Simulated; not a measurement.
Base system: TiSi2 (space group Fddd, No. 70; a = 4.8062 Å, b = 8.2649 Å, c = 8.5648 Å).

(Cell as relaxed with PBE.)

Levels (PAW, earlier PAW set): PBE (420 eV, scalar-relativistic without spin-orbit coupling); r2SCAN (500 eV, without spin-orbit coupling).

Each level relaxes its own structure.

```csv
base,PBE,r2SCAN
volume per atom,14.18 Å³,13.97 Å³
band gap,zero,zero
```

The change: full substitution Ti → Co; the structure is relaxed again.

```
quantity                              PBE  r2SCAN
-----------------------------  ----------  ------
shortest interatomic distance  4.607 bohr     [?]
band gap                             zero     [?]
```

**Question.** Given the PBE results, estimate those of r2SCAN.

**Answer.** 
- shortest interatomic distance, r2SCAN: 4.558 bohr
- band gap, r2SCAN: zero

PBE's shortest interatomic distance lies 0.049 bohr above r2SCAN's (1.1 %); the two agree on the band gap. Neither level is exact; r2SCAN is the comparison here, not a measurement.

Whether these cells are dynamically stable was not tested. As relaxed here, CoSi2 is a hypothetical phase, not in the database extracts checked. Seeded moments were not kept for Ti → Co. All final runs are without spin polarisation.
